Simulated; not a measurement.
Ni vacancy + Ni vacancy + Ni on the Al site in NiAl (Pm-3m). Method: PBE, PAW (plane waves to 420 eV).

The input as run:

Input:
```yaml
crystal:
  lattice:
    - [8.67896853, 0.0, 0.0]
    - [0.0, 8.67896853, 0.0]
    - [0.0, 0.0, 8.67896853]
  atoms:
    - { symbol: Ni, position: [0.1666666667, 0.1666666667, 0.1666666667] }
    - { symbol: Al, position: [0.1666666667, 0.1666666667, 0.5] }
    - { symbol: Al, position: [0.1666666667, 0.1666666667, 0.8333333333] }
    - { symbol: Ni, position: [0.0, 0.0, 0.6666666667] }
    - { symbol: Al, position: [0.1666666667, 0.5, 0.1666666667] }
    - { symbol: Ni, position: [0.0, 0.3333333333, 0.0] }
    - { symbol: Al, position: [0.1666666667, 0.5, 0.5] }
    - { symbol: Ni, position: [0.0, 0.3333333333, 0.3333333333] }
    - { symbol: Al, position: [0.1666666667, 0.5, 0.8333333333] }
    - { symbol: Ni, position: [0.0, 0.3333333333, 0.6666666667] }
    - { symbol: Al, position: [0.1666666667, 0.8333333333, 0.1666666667] }
    - { symbol: Ni, position: [0.0, 0.6666666667, 0.0] }
    - { symbol: Al, position: [0.1666666667, 0.8333333333, 0.5] }
    - { symbol: Ni, position: [0.0, 0.6666666667, 0.3333333333] }
    - { symbol: Al, position: [0.1666666667, 0.8333333333, 0.8333333333] }
    - { symbol: Ni, position: [0.0, 0.6666666667, 0.6666666667] }
    - { symbol: Al, position: [0.5, 0.1666666667, 0.1666666667] }
    - { symbol: Ni, position: [0.3333333333, 0.0, 0.0] }
    - { symbol: Al, position: [0.5, 0.1666666667, 0.5] }
    - { symbol: Ni, position: [0.3333333333, 0.0, 0.3333333333] }
    - { symbol: Al, position: [0.5, 0.1666666667, 0.8333333333] }
    - { symbol: Ni, position: [0.3333333333, 0.0, 0.6666666667] }
    - { symbol: Al, position: [0.5, 0.5, 0.1666666667] }
    - { symbol: Ni, position: [0.3333333333, 0.3333333333, 0.0] }
    - { symbol: Al, position: [0.5, 0.5, 0.5] }
    - { symbol: Ni, position: [0.3333333333, 0.3333333333, 0.3333333333] }
    - { symbol: Al, position: [0.5, 0.5, 0.8333333333] }
    - { symbol: Ni, position: [0.3333333333, 0.3333333333, 0.6666666667] }
    - { symbol: Al, position: [0.5, 0.8333333333, 0.1666666667] }
    - { symbol: Ni, position: [0.3333333333, 0.6666666667, 0.0] }
    - { symbol: Al, position: [0.5, 0.8333333333, 0.5] }
    - { symbol: Ni, position: [0.3333333333, 0.6666666667, 0.3333333333] }
    - { symbol: Al, position: [0.5, 0.8333333333, 0.8333333333] }
    - { symbol: Ni, position: [0.3333333333, 0.6666666667, 0.6666666667] }
    - { symbol: Al, position: [0.8333333333, 0.1666666667, 0.1666666667] }
    - { symbol: Ni, position: [0.6666666667, 0.0, 0.0] }
    - { symbol: Al, position: [0.8333333333, 0.1666666667, 0.5] }
    - { symbol: Ni, position: [0.6666666667, 0.0, 0.3333333333] }
    - { symbol: Al, position: [0.8333333333, 0.1666666667, 0.8333333333] }
    - { symbol: Ni, position: [0.6666666667, 0.0, 0.6666666667] }
    - { symbol: Al, position: [0.8333333333, 0.5, 0.1666666667] }
    - { symbol: Ni, position: [0.6666666667, 0.3333333333, 0.0] }
    - { symbol: Al, position: [0.8333333333, 0.5, 0.5] }
    - { symbol: Ni, position: [0.6666666667, 0.3333333333, 0.3333333333] }
    - { symbol: Al, position: [0.8333333333, 0.5, 0.8333333333] }
    - { symbol: Ni, position: [0.6666666667, 0.3333333333, 0.6666666667] }
    - { symbol: Al, position: [0.8333333333, 0.8333333333, 0.1666666667] }
    - { symbol: Ni, position: [0.6666666667, 0.6666666667, 0.0] }
    - { symbol: Al, position: [0.8333333333, 0.8333333333, 0.5] }
    - { symbol: Ni, position: [0.6666666667, 0.6666666667, 0.3333333333] }
    - { symbol: Al, position: [0.8333333333, 0.8333333333, 0.8333333333] }
    - { symbol: Ni, position: [0.6666666667, 0.6666666667, 0.6666666667] }
  host:
    repeats: [3, 3, 3]
    atoms:
      - { symbol: Al, position: [0.5, 0.5, 0.5] }
      - { symbol: Ni, position: [0.0, 0.0, 0.0] }
basis:
  ecutwfc: 420
  ecutrho_ratio: 4
  xc_grid: 2
kpoints:
  mp_grid: { grid: [4, 4, 4], shift: [0.5, 0.5, 0.5] }
hamiltonian:
  xc: pbe
  dispersion: none
  pseudopotentials: { kind: paw }
scf:
  n_extra_bands: 64
  occupations: { method: fermi_dirac, width: 0.05 }
relax:
  f_tol: 0.02
  max_steps: 90
checkpoint:
  write: qp0m0.run
  write_every: 1000
output:
  forces: true
```

Program output, shortened and rounded:

```
Relaxation: its limit of steps is 90 (relax.max_steps)
WARN dft: RAYON_NUM_THREADS=4 ignored (pool sized by the plan → 4); use --threads N
Pseudopotentials: kind: paw
Pseudopotential: Ni, paw, valence charge 18
Pseudopotential: Al, paw, valence charge 3
Functional definition: PBE
Crystal: 52 atoms, lattice volume = 653.739 Å³
Basis set: ecut = 420 eV, 12893 PW (Γ), exchange–correlation on 120×120×120 points (8 copies of the dense FFT grid, shifted against one another)
Bands: 337, of which v1, the nominal top of the filled ones, is band 273 counted from 1 (272 counted from 0)
Symmetry: 4 space group operations
Space group: Amm2 (ITA 38), of the structure as read, at distance tolerance 8.7e-5 Å
k-points: 12 of 64 (time reversal used)
Initial density: superposition of atomic densities (neutral atoms: chi_scale 0, normalization atom), corrected by the library's trained network
Initial wavefunctions: pseudopotential atomic-orbital guess
Eigensolver: davidson
Functional: x = pbe(κ = 0.804, μ = 0.219515), c = pbe(β = 0.066725)
SCF iter   1: F=—  HF=-165839.464193 eV  |F-HF|=—  |Δ(HF+E_count)|=         —  Δρ=5.91e-3  dr2=3.09e-1  ethr=1.77e-3  ⟨swp⟩=5.0  Hψ=14695  notcnv=0  defer=311
all-band conjugate gradients solve this SCF's bands
preconditioner: auto → Kerker (q_TF=auto, 2.648 Å⁻¹)
SCF iter   2: F=—  HF=-165839.441660 eV  |F-HF|=—  |Δ(HF+E_count)|=   2.25e-2  Δρ=2.44e-3  dr2=8.06e-2  ethr=5.66e-5  ⟨swp⟩=2.0  Hψ=4929  notcnv=0  defer=542
SCF iter   3: F=—  HF=-165839.436952 eV  |F-HF|=—  |Δ(HF+E_count)|=   4.71e-3  Δρ=6.11e-4  dr2=8.32e-3  ethr=1.48e-5  ⟨swp⟩=1.4  Hψ=3509  notcnv=0  defer=542
SCF iter   4: F=—  HF=-165839.437543 eV  |F-HF|=—  |Δ(HF+E_count)|=   5.92e-4  Δρ=2.75e-4  dr2=1.69e-3  ethr=1.52e-6  ⟨swp⟩=2.0  Hψ=6412  notcnv=0  defer=542
SCF iter   5: F=—  HF=-165839.437312 eV  |F-HF|=—  |Δ(HF+E_count)|=   2.31e-4  Δρ=1.41e-4  dr2=2.06e-4  ethr=3.10e-7  ⟨swp⟩=2.0  Hψ=5254  notcnv=0  defer=542
SCF iter   6: F=—  HF=-165839.437290 eV  |F-HF|=—  |Δ(HF+E_count)|=   2.21e-5  Δρ=6.10e-5  dr2=3.09e-5  ethr=3.77e-8  ⟨swp⟩=2.0  Hψ=5438  notcnv=0  defer=542
SCF iter   7: F=-165839.437286 eV  HF=-165839.437290 eV  |F-HF|=4.04e-6  |Δ(HF+E_count)|=   6.33e-7  Δρ=2.80e-5  dr2=6.31e-6  ethr=1.83e-9  ⟨swp⟩=4.0  Hψ=12543  notcnv=0
SCF 1 converged in 7 iterations: F = -165839.437286 eV  dr2 = 6.31e-6
relax step   1: F+E_penalty+E_count = -165839.43728553 eV  Δ(F+E_penalty+E_count) = +0.000e0 eV  max|allowed force component| = 7.476e-1 eV/Å  Δτ_max = 0.0000 Å  (7 SCF iters, dr2 threshold 1.00e-5 eV, accepted)
relax step   2: F+E_penalty+E_count = -165839.74316453 eV  Δ(F+E_penalty+E_count) = -3.059e-1 eV  max|allowed force component| = 4.968e-1 eV/Å  Δτ_max = 0.0719 Å  (6 SCF iters, dr2 threshold 3.49e-5 eV, accepted)
relax step   3: F+E_penalty+E_count = -165839.96170617 eV  Δ(F+E_penalty+E_count) = -2.185e-1 eV  max|allowed force component| = 6.306e-2 eV/Å  Δτ_max = 0.1452 Å  (8 SCF iters, dr2 threshold 1.54e-5 eV, accepted)
relax step   4: F+E_penalty+E_count = -165839.97004861 eV  Δ(F+E_penalty+E_count) = -8.342e-3 eV  max|allowed force component| = 2.279e-2 eV/Å  Δτ_max = 0.0268 Å  (8 SCF iters, accepted)
relax step   5: F+E_penalty+E_count = -165839.97070314 eV  Δ(F+E_penalty+E_count) = -6.545e-4 eV  max|allowed force component| = 1.908e-3 eV/Å  Δτ_max = 0.0055 Å  (6 SCF iters, accepted)
the relaxation is at rest under the 4 symmetry operations that the run kept from its start: a minimum is not shown …
SCF converged after 6 iterations
Free energy (F): -165839.970703 eV
Harris-Foulkes:  -165839.970703 eV  (|F-HF|=4.02e-8)
Internal energy: -165839.755747 eV  (E = F + TS)
E sigma→0 (E₀):  -165839.863225 eV
Entropy (-TS):   -0.214956 eV (-4.134 meV/atom)
Fermi energy:    13.061894 eV
--- Per-component energies (eV) ---
  E_band       = -9160.304751
  E_kinetic    = 8047.764161
  E_local      = -120763.004177  (includes V_loc(G=0)·N_el)
  E_nonlocal   = 16837.759263
  E_hartree    = 52128.194075
  E_xc         = -3267.036702
  E_vxc        = -3634.799685  (∫ρ·V_xc dr)
  E_paw        = -54604.935837  (= ΣΔE_a)
  E_vpaw       = -13904.407149  (= ΣTr[D̂ρ^β])
  E_aug_tail   = 0.013011  (compensation charges beyond the density's cutoff)
  E_ewald      = -64218.509540
  E_smearing   = -0.214956  (= −TS)
  E_closure    = 0.000000  (closes the sum)
  Σ components = -165839.970703   (vs F -165839.970703, Δ=0.00e0)
  [band-id]    e_kinetic+e_local+e_nonlocal+2·e_hartree+e_vxc+e_vpaw+e_augmentation_tail = -9160.286426   (vs E_band -9160.304751, Δ=1.83e-2)
--- Forces (eV/Å), atoms counted from 1 ---
  atom   1  Ni     0.00002238     0.00002238     0.00000000
  atom   2  Al     0.00010009     0.00010009     0.00035579
  atom   3  Al     0.00010009     0.00010009    -0.00035579
  atom   4  Ni     0.00190878     0.00190878     0.00000000
  atom   5  Al     0.00003555     0.00100541     0.00000000
  atom   6  Ni    -0.00066977     0.00021846    -0.00005222
  atom   7  Al     0.00013819     0.00018167    -0.00067767
  atom   8  Ni    -0.00066977     0.00021846     0.00005222
  atom   9  Al     0.00013819     0.00018167     0.00067767
  atom  10  Ni     0.00033398     0.00021365     0.00000000
  atom  11  Al    -0.00071999     0.00101375     0.00000000
  atom  12  Ni     0.00116576    -0.00011818    -0.00026575
  atom  13  Al    -0.00070201    -0.00040786    -0.00111872
  atom  14  Ni     0.00116576    -0.00011818     0.00026575
  atom  15  Al    -0.00070201    -0.00040786     0.00111872
  atom  16  Ni    -0.00097243     0.00156588     0.00000000
  atom  17  Al     0.00100541     0.00003555     0.00000000
  atom  18  Ni     0.00021846    -0.00066977    -0.00005222
  atom  19  Al     0.00018167     0.00013819    -0.00067767
  atom  20  Ni     0.00021846    -0.00066977     0.00005222
  atom  21  Al     0.00018167     0.00013819     0.00067767
  atom  22  Ni     0.00021365     0.00033398     0.00000000
  atom  23  Al    -0.00071798    -0.00071798     0.00000000
  atom  24  Ni    -0.00089069    -0.00089069    -0.00000785
  atom  25  Al    -0.00084036    -0.00084036     0.00001131
  atom  26  Ni    -0.00089069    -0.00089069     0.00000785
  atom  27  Al    -0.00084036    -0.00084036    -0.00001131
  atom  28  Ni     0.00015711     0.00015711     0.00000000
  atom  29  Al    -0.00188062     0.00053819     0.00000000
  atom  30  Ni     0.00040390    -0.00151941     0.00004886
  atom  31  Al     0.00018845    -0.00026293    -0.00067492
  atom  32  Ni     0.00040390    -0.00151941    -0.00004886
  atom  33  Al     0.00018845    -0.00026293     0.00067492
  atom  34  Ni     0.00120344    -0.00006541     0.00000000
  atom  35  Al     0.00101375    -0.00071999     0.00000000
  atom  36  Ni    -0.00011818     0.00116576    -0.00026575
  atom  37  Al    -0.00040786    -0.00070201    -0.00111872
  atom  38  Ni    -0.00011818     0.00116576     0.00026575
  atom  39  Al    -0.00040786    -0.00070201     0.00111872
  atom  40  Ni     0.00156588    -0.00097243     0.00000000
  atom  41  Al     0.00053819    -0.00188062     0.00000000
  atom  42  Ni    -0.00151941     0.00040390     0.00004886
  atom  43  Al    -0.00026293     0.00018845    -0.00067492
  atom  44  Ni    -0.00151941     0.00040390    -0.00004886
  atom  45  Al    -0.00026293     0.00018845     0.00067492
  atom  46  Ni    -0.00006541     0.00120344     0.00000000
  atom  47  Al     0.00062365     0.00062365     0.00000000
  atom  48  Ni     0.00042701     0.00042701     0.00057531
  atom  49  Al    -0.00010098    -0.00010098     0.00131874
  atom  50  Ni     0.00042701     0.00042701    -0.00057531
  atom  51  Al    -0.00010098    -0.00010098    -0.00131874
  atom  52  Ni     0.00112812     0.00112812     0.00000000
  max |Σ_I F_I| component: 1.61e-5 eV/Å
--- Band table ---
  band table: none
--- Relaxed structure (5 steps of the walk, 5 accepted, 0 SCFs on fresh bases) ---
  F+E_penalty+E_count = -165839.97070314 eV   max|allowed force component| = 1.908e-3 eV/Å
  atoms:
    - { symbol: Ni, position: [0.156823, 0.156823, 0.166667] }
    - { symbol: Al, position: [0.158688, 0.158688, 0.478381] }
    - { symbol: Al, position: [0.158688, 0.158688, 0.854952] }
    - { symbol: Ni, position: [0.002564, 0.002564, 0.666667] }
    - { symbol: Al, position: [0.168261, 0.493412, 0.166667] }
    - { symbol: Ni, position: [-0.002646, 0.341607, -0.000593] }
    - { symbol: Al, position: [0.166152, 0.500103, 0.501328] }
    - { symbol: Ni, position: [-0.002646, 0.341607, 0.333926] }
    - { symbol: Al, position: [0.166152, 0.500103, 0.832006] }
    - { symbol: Ni, position: [0.003861, 0.324934, 0.666667] }
    - { symbol: Al, position: [0.155253, 0.858171, 0.166667] }
    - { symbol: Ni, position: [0.002366, 0.664870, 0.004075] }
    - { symbol: Al, position: [0.163991, 0.836383, 0.495512] }
    - { symbol: Ni, position: [0.002366, 0.664870, 0.329258] }
    - { symbol: Al, position: [0.163991, 0.836383, 0.837821] }
    - { symbol: Ni, position: [-0.000817, 0.672803, 0.666667] }
    - { symbol: Al, position: [0.493412, 0.168261, 0.166667] }
    - { symbol: Ni, position: [0.341607, -0.002646, -0.000593] }
    - { symbol: Al, position: [0.500103, 0.166152, 0.501328] }
    - { symbol: Ni, position: [0.341607, -0.002646, 0.333926] }
    - { symbol: Al, position: [0.500103, 0.166152, 0.832006] }
    - { symbol: Ni, position: [0.324934, 0.003861, 0.666667] }
    - { symbol: Al, position: [0.500141, 0.500141, 0.166667] }
    - { symbol: Ni, position: [0.333375, 0.333375, -0.001033] }
    - { symbol: Al, position: [0.498485, 0.498485, 0.499781] }
    - { symbol: Ni, position: [0.333375, 0.333375, 0.334366] }
    - { symbol: Al, position: [0.498485, 0.498485, 0.833552] }
    - { symbol: Ni, position: [0.326254, 0.326254, 0.666667] }
    - { symbol: Al, position: [0.500590, 0.830591, 0.166667] }
    - { symbol: Ni, position: [0.328883, 0.669611, 0.002609] }
    - { symbol: Al, position: [0.499831, 0.834460, 0.501454] }
    - { symbol: Ni, position: [0.328883, 0.669611, 0.330724] }
    - { symbol: Al, position: [0.499831, 0.834460, 0.831879] }
    - { symbol: Ni, position: [0.331566, 0.668066, 0.666667] }
    - { symbol: Al, position: [0.858171, 0.155253, 0.166667] }
    - { symbol: Ni, position: [0.664870, 0.002366, 0.004075] }
    - { symbol: Al, position: [0.836383, 0.163991, 0.495512] }
    - { symbol: Ni, position: [0.664870, 0.002366, 0.329258] }
    - { symbol: Al, position: [0.836383, 0.163991, 0.837821] }
    - { symbol: Ni, position: [0.672803, -0.000817, 0.666667] }
    - { symbol: Al, position: [0.830591, 0.500590, 0.166667] }
    - { symbol: Ni, position: [0.669611, 0.328883, 0.002609] }
    - { symbol: Al, position: [0.834460, 0.499831, 0.501454] }
    - { symbol: Ni, position: [0.669611, 0.328883, 0.330724] }
    - { symbol: Al, position: [0.834460, 0.499831, 0.831879] }
    - { symbol: Ni, position: [0.668066, 0.331566, 0.666667] }
    - { symbol: Al, position: [0.834555, 0.834555, 0.166667] }
    - { symbol: Ni, position: [0.667537, 0.667537, -0.002399] }
    - { symbol: Al, position: [0.838556, 0.838556, 0.493708] }
    - { symbol: Ni, position: [0.667537, 0.667537, 0.335732] }
    - { symbol: Al, position: [0.838556, 0.838556, 0.839625] }
    - { symbol: Ni, position: [0.668467, 0.668467, 0.666667] }
```
